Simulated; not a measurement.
For HgTe (P3₁21, No. 152, 6 atoms in the cell; start mp-358; a measured phase of this formula has another space group), PBE-D3(BJ) (plane waves, PAW) gives:

| Quantity | Value |
|---|---|
| lattice parameter a | 4.522 Å |
| lattice parameter c | 10.251 Å |
| cohesive energy | 1.80 eV/atom |

Question: What does r²SCAN (PAW) give for the same quantities?

Answer: 
- lattice constant a: 4.676 Å (goes up by 3.4 %)
- lattice parameter c: 10.384 Å (increases by 1.3 %)
- cohesive energy: 1.53 eV/atom (decreases by 0.27 eV/atom)

Changes are worked out from the printed values.

Unless a cell is named, each level is at its own relaxed cell (PBE-D3(BJ) 30.25, r²SCAN 32.76 Å³/atom).

Levels without +SOC leave out spin–orbit coupling, which shifts energies and cells of such heavy elements.

Caveats: the relaxation could not lower the start's symmetry, so the cell can be a saddle point above a distorted one (PBE-D3(BJ), r²SCAN). The program's density-functional and Hartree–Fock values are scalar-relativistic unless marked +SOC, with PAW data made under PBE.

A start named mp-… is a Materials Project structure, which need not be a measured phase.
